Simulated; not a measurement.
```
CELL_PARAMETERS angstrom
      4.42790     0.00000     0.00000
      0.00000     6.25722     0.00000
      0.00000     0.00000    18.58767
ATOMIC_POSITIONS crystal
  Hg 0.00000 0.02329 0.01807
  Se 0.50000 0.25239 0.99759
  Hg 0.50000 0.48964 0.11764
  Se 0.00000 0.74073 0.12422
  Hg 0.00000 0.00265 0.24119
  Se 0.50000 0.25077 0.24119
  Hg 0.50000 0.48964 0.36473
  Se 0.00000 0.74073 0.35815
  Hg 0.00000 0.02329 0.46430
  Se 0.50000 0.25239 0.48478
  Ag 0.50000 0.47579 0.60385
  I  0.00000 0.76459 0.60788
  Ag 0.00000 0.98365 0.74119
  I  0.50000 0.27007 0.74119
  Ag 0.50000 0.47579 0.87852
  I  0.00000 0.76459 0.87450
```

All values below come from PBE (plane waves to 420 eV, PAW). No spin–orbit coupling; with elements this heavy it can move edges by tenths of an eV. Its k-point mesh 7×5×2, Fermi–Dirac width 0.01 eV.

Q: This cell holds two materials in layers. Name them, and give its gap.

A: A (110) superlattice of 5 layers of HgSe and 3 of AgI (both in the zinc blende type), in-plane lattice that of HgSe; the cell holds Hg5Se5Ag3I3 (AgI held in this type, which need not be the stable form).
| Property | Value |
|---|---|
| strain of bulk AgI held on this lattice, in plane and along the normal | -5.52 and -5.59 %, then +6.51 % |
| PBE gap of the superlattice over the mesh and listed points off it | 0.06 eV |
